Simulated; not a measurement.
Consider the energy of the reaction as written. Reaction: 18 C (graphite) + 3 Li (bcc) → cell A. The sign is products less reactants.

Cell A: a layer of C (graphite, P6₃/mmc), 21 atoms, hexagonal cell of 7.39 Å (47.4 Å²), symmetry P6mm within 0.02 Å, 1.9 Å thick under 16 Å of vacuum, in-plane vectors held at the crystal's; planes from bottom to top: C18 | Li3; added, foreign or displaced atoms, above the top plane: three times Li bound to 6 C at 2.33 Å; spin state with PBE: no moments, k-point mesh 5×5×1.
```
CELL_PARAMETERS angstrom
      7.39497     0.00000     0.00000
     -3.69749     6.40423     0.00000
      0.00000     0.00000    17.54252
ATOMIC_POSITIONS crystal
  C  0.00000 0.00001 0.45353
  C  0.22222 0.11112 0.45353
  C  0.00001 0.33333 0.45353
  C  0.22222 0.44443 0.45353
  C  0.99999 0.66666 0.45353
  C  0.22223 0.77778 0.45353
  C  0.33334 0.00000 0.45353
  C  0.55555 0.11110 0.45353
  C  0.33332 0.33333 0.45353
  C  0.55556 0.44445 0.45353
  C  0.33334 0.66667 0.45353
  C  0.55555 0.77778 0.45353
  C  0.66666 0.99999 0.45353
  C  0.88890 0.11112 0.45353
  C  0.66667 0.33334 0.45353
  C  0.88889 0.44445 0.45353
  C  0.66667 0.66666 0.45353
  C  0.88888 0.77777 0.45353
  Li 0.11111 0.22223 0.55902
  Li 0.44445 0.88889 0.55902
  Li 0.77777 0.55555 0.55902
```

Reference: C (graphite, P6₃/mmc), 36 atoms in the cell, the relaxed perfect crystal repeated, atoms not moved again, k-point mesh 5×5×4 on the run's own vectors.

Reference: Li (bcc, Im-3m), 1 atom in the cell, k-point mesh 24×24×24 on the run's own vectors. Conventional cell: a = b = c = 3.322 Å, α = β = γ = 90.00°.

All numbers come from an electronic-structure code, plane waves with PAW, the program's default PAW set, cutoff 420 eV, 500 eV for r2SCAN. The structures are at rest with PBE+D3(BJ), within the held lattices; other levels are single points on them. Neutral cells; Fermi-Dirac smearing of at most 0.10 eV in the solids, energies taken to zero width. The lattices are those relaxed with PBE+D3(BJ), so at other levels the solids can be strained, which adds to the spread. Larger cells are relaxed from a start prepared with the learned potential CHGNet till forces fall under 0.03 eV/Å, which some starts already meet. A dispersion term (D3(BJ), or D4 for r2SCAN) was computed beside these levels and is taken off wherever the name lacks it. No zero-point or thermal terms. The structures are the rest points that the relaxations reached, not proven lowest. Values are for these cell sizes. Cell A has symmetry P6mm within 0.02 Å and got no random move, so less symmetric positions, which may lie lower, weren't tried.

Predict the value from r2SCAN.

1.81 eV, for 18 C (graphite) + 3 Li (bcc) → cell A.

How does the value move with the functional?


```
Method      value (eV)  less r2SCAN
----------  ----------  -----------
PBE               1.57        -0.24
PBE+D3(BJ)        3.16         1.35
r2SCAN+D4         2.58         0.77
```

The levels shown span 1.59 eV, from PBE (1.57) to PBE+D3(BJ) (3.16).
